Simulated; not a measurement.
System: interstitial Cu in rock-salt TiN (neutral cell). The step: several atoms move together, Cu the farthest; the atom moves 2.12 Å along (0.00, 0.50, 0.00) of the unit cell; the moving atom starts with neighbours 4 N at 1.93; 4 Ti at 2.21 Å and ends with 4 N at 1.93; 4 Ti at 2.21 Å. DFT values are from the program (plane-wave PAW, 420 eV unless said) in a cell of 64 host sites, spin-restricted, static, with no finite-size correction. Sites that were not tried may lie lower. For the PBE band: the saddle point's order was not checked, and it lies on a symmetry element of the cell, where a band can be held.

| Level | Forward barrier (eV) | Cost of the band or of the saddle's single point |
|---|---|---|
| CHGNet universal potential (has no charge state), its own band | 0.86 | - |
| PBE, a 2×2×2 k-point mesh shifted by half a step, band relaxed | 1.35 | very roughly 90 core-minutes |
| PBE, a 4×4×4 k-point mesh shifted by half a step, same geometries | 1.40 | very roughly 13 core-minutes |
| r2SCAN at 500 eV, a 2×2×2 k-point mesh shifted by half a step, same geometries | (withheld) | roughly 4 core-minutes |

Question: Complete the blanks.

Answer: 
- r2SCAN at 500 eV, a 2×2×2 k-point mesh shifted by half a step, same geometries, Forward barrier (eV): 1.36

The program is a first-principles code.
